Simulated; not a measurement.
Lu, pressure series

Start from Lu in the hcp (Mg type) structure (space group P6_3/mmc, No. 194).

Lu is taken in the hexagonal space group P6₃/mmc (No. 194), the hcp (Mg type) structure, Pearson symbol hP2. Cell: a = b = 3.5044 Å, c = 5.4515 Å, α = β = 90.00°, γ = 120.00°. Lu on 2d is surrounded by 12 Lu at 3.395–3.504 Å (anticuboctahedral). (Neighbours: up to the widest gap in distance over summed covalent radii, below 1.35, at either atom.)

Cell and atoms are relaxed at each pressure.

All numbers come from Kohn–Sham DFT with the r2SCAN functional, run with PAW and 500 eV plane waves, without spin-orbit coupling, earlier PAW set.

```tsv
P (GPa)	V (Å³/atom)
-2.00	30.377
-1.00	29.644
0.30	28.809
0.70	28.571
1.49	28.124
2.99	27.357
4.99	26.462
7.50	25.490
10.00	24.648
```

A third-order Birch–Murnaghan fit to these points gives V₀ = 28.99 Å³/atom, B₀ = 47 GPa and B₀′ = 3.5. At pressure 10 GPa the volume is 85.0 % of V₀.

Load acts through the strain it causes; cell and atoms are relaxed under it. Stability against distortions was not tested. Competing high-pressure phases were not computed.
